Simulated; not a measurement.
Consider K in the bcc (W type) structure (space group Im-3m, No. 229).

```
CELL_PARAMETERS angstrom
     -2.60616     2.60616     2.60616
      2.60616    -2.60616     2.60616
      2.60616     2.60616    -2.60616
ATOMIC_POSITIONS crystal
  K  0.00000 0.00000 0.00000
```

The other end (x = 1) is Cs in the bcc (W type) structure (space group Im-3m, No. 229): 107.87 Å³/atom, gap zero.

All numbers come from plane-wave PAW DFT at the PBEsol level (unnamed code 420 eV), no spin-orbit coupling.

For the base:

| Item | Result |
|---|---|
| Band gap | zero |
| Volume per atom | 70.80 Å³ |

Now apply this change: Cs replaces 50.0 % of the K, ordered in a cell of 4 atoms (starting symmetry Fd-3m) and fully relaxed.

Tabulated Pauling electronegativity and covalent radius: K 0.82, 2.03 Å; Cs 0.79, 2.44 Å.

Starting cell:

```
CELL_PARAMETERS angstrom
     -5.63232    -5.63232     0.00000
     -5.63232     0.00000    -5.63232
      0.00000    -5.63232    -5.63232
ATOMIC_POSITIONS crystal
  Cs 0.00000 0.00000 0.00000
  Cs 0.25000 0.25000 0.25000
  K  0.50000 0.50000 0.50000
  K  0.75000 0.75000 0.75000
```

### Question
How does this affect the band gap?

### Answer
The band gap stays zero.

### Question
Estimate the effect on the volume per atom.

### Answer
The volume per atom grows by 15.892 Å³ to 86.70 Å³.

Each cell is one ordered arrangement of few atoms, which overstates ordering effects compared with a random alloy. No phonon test of stability was made. The final runs are not spin-polarised.
